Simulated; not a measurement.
Cell and atoms of amorphous C$_{48}$: The frame is taken from the quench, at a set temperature of 300 K (mean kinetic temperature of the stretch 494 K), run with the CHGNet potential and a short-range wall. The volume is set by the preparation, not predicted. It is a model cell: composition and starting density were chosen by hand, and all elements were melted together. The stretch lasted under a few ps.

```
C
1.0
    7.33589     0.00000     0.00000
    0.00000     7.33589     0.00000
    0.00000     0.00000     7.33589
C
48
Direct
  0.88816   0.73315   0.50483
  0.28586   0.92773   0.13890
  0.30053   0.65307   0.54535
  0.22142   0.06746   0.82522
  0.14236   0.33926   0.17423
  0.66132   0.53923   0.61029
  0.81616   0.31787   0.21841
  0.97147   0.95303   0.04063
  0.57795   0.09238   0.75878
  0.92364   0.66715   0.70014
  0.77050   0.57018   0.75725
  0.08562   0.64969   0.78507
  0.58553   0.76158   0.34931
  0.37656   0.73349   0.84851
  0.58229   0.89091   0.04394
  0.63062   0.32459   0.26755
  0.68668   0.84695   0.20100
  0.69439   0.19386   0.65267
  0.37970   0.16865   0.77551
  0.85716   0.97595   0.88824
  0.05839   0.42488   0.02678
  0.39241   0.37704   0.71583
  0.86799   0.13019   0.59325
  0.39463   0.77499   0.40822
  0.22485   0.76378   0.70650
  0.53109   0.29968   0.43396
  0.85822   0.40976   0.05124
  0.66544   0.98424   0.88885
  0.98647   0.26659   0.29559
  0.14235   0.95437   0.66450
  0.96789   0.85063   0.38954
  0.26588   0.89468   0.33025
  0.15685   0.00122   0.01028
  0.72404   0.48341   0.93218
  0.58504   0.35928   0.60709
  0.37379   0.52836   0.87049
  0.34702   0.33694   0.41466
  0.95297   0.01820   0.72131
  0.53039   0.45615   0.98742
  0.29139   0.45891   0.55861
  0.88319   0.87771   0.20931
  0.70305   0.67724   0.47625
  0.00325   0.15365   0.44180
  0.32199   0.34148   0.21676
  0.40802   0.82882   0.01877
  0.12132   0.97275   0.45042
  0.49462   0.35017   0.13541
  0.16035   0.52902   0.91183
```

Computed with PBE-D3(BJ), scalar-relativistic without spin-orbit coupling (plane waves to 420 eV, PAW). Sampling: one k-point at (1/4, 1/4, 1/4); Fermi-Dirac width 0.05 eV; no spin polarisation.

Q: What static pressure (without the ions' kinetic part) does the frame have on this sampling and cutoff?

A: 5.32 GPa

Q: Give the DFT forces beside those of the CHGNet potential, and the mean absolute difference of the components.

A: 
```csv
atom,Fx,Fy,Fz,Fx CHGNet,Fy CHGNet,Fz CHGNet
C1,-2.15,-1.40,2.69,-1.75,-1.16,1.83
C2,-1.64,0.18,-0.26,-0.79,-0.36,-0.53
C3,1.24,0.17,-0.90,0.09,0.48,-0.08
C4,-0.57,0.02,0.34,1.14,0.10,-0.30
C5,-2.85,-1.02,0.16,-1.49,-0.51,0.21
C6,0.44,1.48,-0.02,0.18,1.07,-0.59
C7,0.02,1.91,-0.63,-0.23,1.16,-1.13
C8,-1.34,-0.86,1.48,-0.95,-0.52,0.93
C9,-3.57,0.16,1.82,-1.30,-0.01,0.80
C10,-0.89,-0.02,-0.69,-0.13,-0.86,-1.12
C11,-0.49,-0.84,1.69,-0.29,-0.71,1.73
C12,0.46,0.07,0.20,0.06,0.25,0.10
C13,0.07,-0.65,1.01,0.90,-0.36,0.93
C14,-0.93,0.57,-0.12,-0.34,-0.36,-0.14
C15,3.38,0.17,-0.22,2.09,0.38,-0.47
C16,0.86,-2.72,1.18,0.01,-1.12,1.38
C17,0.05,0.56,0.09,-0.43,0.33,-0.23
C18,0.52,1.78,-1.14,-0.23,0.83,-0.38
C19,3.06,0.84,-0.07,0.41,0.06,0.15
C20,0.88,0.86,-0.69,1.23,0.77,-0.95
C21,-1.26,-0.70,0.53,-0.53,-0.53,0.46
C22,-0.69,-0.73,0.00,0.24,0.03,-0.15
C23,1.01,1.01,-0.49,1.00,0.18,0.24
C24,-0.52,-2.12,-0.64,-0.34,-0.59,-0.70
C25,1.23,-0.81,0.01,1.14,-0.44,-0.15
C26,-0.29,0.70,-1.57,0.08,0.03,-1.24
C27,-0.03,1.18,-1.68,-0.24,0.95,-1.01
C28,0.95,-2.40,1.71,0.19,-1.19,1.68
C29,1.41,1.12,-0.77,1.35,0.09,0.22
C30,-0.06,-0.75,0.73,-0.48,0.02,0.80
C31,-0.04,0.54,-2.38,0.55,0.35,-1.60
C32,1.77,1.97,-2.05,0.80,0.86,-1.12
C33,-0.46,0.07,-0.22,0.06,-0.39,0.49
C34,-0.28,-0.48,0.91,-0.53,-0.29,0.58
C35,-0.04,0.69,0.80,-0.04,0.51,0.97
C36,1.12,-1.52,1.43,0.32,-1.15,1.14
C37,0.61,-0.10,-3.14,0.73,-0.19,-1.94
C38,-0.16,-1.17,1.01,-1.24,0.05,-0.26
C39,1.10,0.79,-1.35,1.02,0.74,-1.33
C40,0.55,0.22,-1.32,0.59,0.49,-0.48
C41,0.04,0.50,-0.20,-0.26,0.15,-0.18
C42,0.09,-1.39,-0.69,-0.36,-1.06,-0.37
C43,-0.58,-0.74,1.16,-0.25,-0.29,0.10
C44,-1.93,-0.52,3.78,-2.33,-0.05,2.75
C45,-0.40,0.21,-0.62,-0.36,0.24,-0.18
C46,-0.26,1.90,1.02,-0.29,1.13,0.82
C47,0.29,1.57,-1.13,0.51,0.78,-0.97
C48,0.28,-0.30,-0.78,0.51,0.13,-0.71
```
(forces in eV/Å)
Mean absolute difference 0.514 eV/Å against an r.m.s. DFT component of 1.22 eV/Å.
